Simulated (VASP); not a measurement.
Na2S: energy against strain

Na2S (antifluorite, Fm-3m, 22.875 Å³/atom and stress up to 0.05 GPa in the relaxed cell, cube axes along x, y and z) under an equal strain ε along x and y, with z held. PBEsol in VASP (plane waves, PAW), 480 eV, 8×8×8 Γ-centred mesh, Gaussian smearing 0.05 eV; ions are relaxed, or left where forces stay under 0.02 eV/Å, within the symmetry of each cell.

Here s stands for strain and y for E less E0.

```csv
strain (%),E less E0 (meV/atom)
-1.50,2.95
-1.00,1.42
-0.50,0.44
0.00,0.00
0.50,0.08
1.00,0.66
1.50,1.73
3.00,?
```

Q: Fit y against s with a parabola, and predict the withheld value at s = 3.00.

A: Least squares gives y = 0.000 - 0.3957·s + 1.0400·s². Residuals (row less fit): 0.016, -0.016, -0.018, 0.000, 0.018, 0.016, -0.016; standard error 0.020 (degrees of freedom: 4). Twice the quadratic coefficient over the volume, 2 × 1.0400 meV × 10⁴ × 0.1602 / 22.875 Å³, is the elastic constants 2(C11 + C12) = 146 ± 1 GPa (± standard error of the fit, which holds the terms cut off). The linear term is larger than the stress left in the relaxed cell accounts for: at a fixed cutoff each strained cell has its own plane-wave set, which grows with the cell and lowers the energy, so the minimum here is shifted towards positive strain. At the withheld row, y = 0.000 - 0.3957 × 3.0 + 1.0400 × 3.0² = 8.173 meV/atom. The calculation gives 7.73 meV/atom, 0.443 meV/atom below the prediction (5.7 % of the range of y in the table). The row lies outside the fitted rows, so this is an extrapolation. From the scatter of the fitted rows alone, a prediction at this place has a standard error of 0.078 meV/atom, so the miss is 5.7 times that.

A polynomial of degree 3 through the 12 other runs of the series gives 7.71 there, so most of the miss is curvature that the fit leaves out. Rows are the converged runs of the series near zero and its far end, less any whose ions stayed unrelaxed beside relaxed ones; series whose fitted rows scatter by over a few per cent of the range, as at a crossing or softening among them, aren't shown in this form. Most that stay on the fit to the last digits aren't either.
